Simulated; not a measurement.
A 54-atom cell of Ta vacancy + F interstitial in bcc Ta, charge 0, off equilibrium (a step of a relaxation). Method: PBE, PAW (plane waves to 420 eV). 4×4×4 shifted k-points, no spin polarisation. The relaxation began from host sites. No random moves were made, so the site's symmetry is held. Other starts of this defect can end lower.

```
54
Lattice="9.957 0.000 0.000 0.000 9.957 0.000 0.000 0.000 9.957" Properties=species:S:1:pos:R:3 pbc="T T T"
Ta     1.616     1.669     1.669
Ta    -0.010     0.000     3.406
Ta     1.673     1.685     4.979
Ta    -0.010     0.000     6.551
Ta     1.616     1.669     8.288
Ta    -0.010     3.406     0.000
Ta     1.673     4.979     1.685
Ta    -0.010     3.292     3.292
Ta     1.626     4.979     4.979
Ta    -0.010     3.292     6.665
Ta     1.673     4.979     8.272
Ta    -0.010     6.551     0.000
Ta     1.616     8.288     1.669
Ta    -0.010     6.665     3.292
Ta     1.673     8.272     4.979
Ta    -0.010     6.665     6.665
Ta     1.616     8.288     8.288
Ta     3.501     0.000     0.000
Ta     4.981     1.679     1.679
Ta     3.300     0.000     3.308
Ta     4.981     1.648     4.979
Ta     3.300     0.000     6.649
Ta     4.981     1.679     8.278
Ta     3.300     3.308     0.000
Ta     4.981     4.979     1.648
Ta     3.300     3.321     3.321
Ta     4.991     4.979     4.979
Ta     3.300     3.321     6.636
Ta     4.981     4.979     8.309
Ta     3.300     6.649     0.000
Ta     4.981     8.278     1.679
Ta     3.300     6.636     3.321
Ta     4.981     8.309     4.979
Ta     3.300     6.636     6.636
Ta     4.981     8.278     8.278
Ta     6.539     0.000     0.000
Ta     8.349     1.592     1.592
Ta     6.661     0.000     3.294
Ta     8.265     1.673     4.979
Ta     6.661     0.000     6.663
Ta     8.349     1.592     8.365
Ta     6.661     3.294     0.000
Ta     8.265     4.979     1.673
Ta     6.651     3.303     3.303
Ta     8.306     4.979     4.979
Ta     6.651     3.303     6.654
Ta     8.265     4.979     8.285
Ta     6.661     6.663     0.000
Ta     8.349     8.365     1.592
Ta     6.651     6.654     3.303
Ta     8.265     8.285     4.979
Ta     6.651     6.654     6.654
Ta     8.349     8.365     8.365
F      1.285     0.000     0.000
```

Problem. Which atoms (counted from 1) feel the largest forces, and how much energy is released by the end of this relaxation?

Solution. 
```csv
atom,Fx,Fy,Fz,size (eV/Å)
F54,-0.15,0.00,0.00,0.15
Ta41,0.05,-0.07,0.07,0.12
Ta37,0.05,-0.07,-0.07,0.12
Ta49,0.05,0.07,-0.07,0.12
Ta53,0.05,0.07,0.07,0.12
Ta8,0.00,0.07,0.07,0.10
Ta14,0.00,-0.07,0.07,0.10
Ta16,0.00,-0.07,-0.07,0.10
Ta10,0.00,0.07,-0.07,0.10
Ta36,0.10,0.00,0.00,0.10
Ta13,0.00,0.06,-0.06,0.09
Ta1,0.00,-0.06,-0.06,0.09
Ta5,0.00,-0.06,0.06,0.09
Ta17,0.00,0.06,0.06,0.09
```
Relaxation lowers the energy by 0.017 eV.
